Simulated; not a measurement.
Response to strain in GaP

Take GaP in the zinc blende structure (space group F-43m, No. 216; a = 5.506 Å) as the base. Axes: x, y, z lie along the cube axes.

Strains are applied to the cell and any free atomic positions relax; under biaxial strain the out-of-plane vector relaxes too.

The values are results of PBE/PAW, no SOC, earlier PAW set, not measurements.

Notes on the quantities. energy relative to the base: free energy F.

| case | band gap | electron mass | gap character | energy relative to the base |
|---|---|---|---|---|
| base | 1.58 eV | 0.10 mₑ (at Γ) | direct at Γ | 0 meV/atom |
| biaxial strain +1.83 %, plane normal [111], relaxed out of plane | ___ | 1.8 mₑ along k, 0.13 mₑ across (at T) | indirect, Γ → T | +7.6 meV/atom |
| isotropic strain +3.49 % | 0.77 eV | 0.054 mₑ (at Γ) | direct at Γ | +48 meV/atom |
| uniaxial strain ε_xx = +0.28 % | 1.55 eV | 0.099 mₑ (at Γ) | direct at Γ | +0.1 meV/atom |
| uniaxial strain ε_zz = +3.92 % | 1.18 eV | 0.086 mₑ along z, 0.081 mₑ across (at Γ) | direct at Γ | ___ |

Q: Complete the table.

A: 
- biaxial strain +1.83 %, plane normal [111], relaxed out of plane, band gap: 1.16 eV
- uniaxial strain ε_zz = +3.92 %, energy relative to the base: +12 meV/atom

Masses are band curvatures over ±0.01 Å⁻¹ around the edge. Along k means along the line from Γ to the band edge. No phonon test of stability was made. The real GaP has an indirect gap at ambient pressure; PBE at its own relaxed lattice constant orders the close-lying valleys differently. Labels are those of the standard path for the cell's own space group.
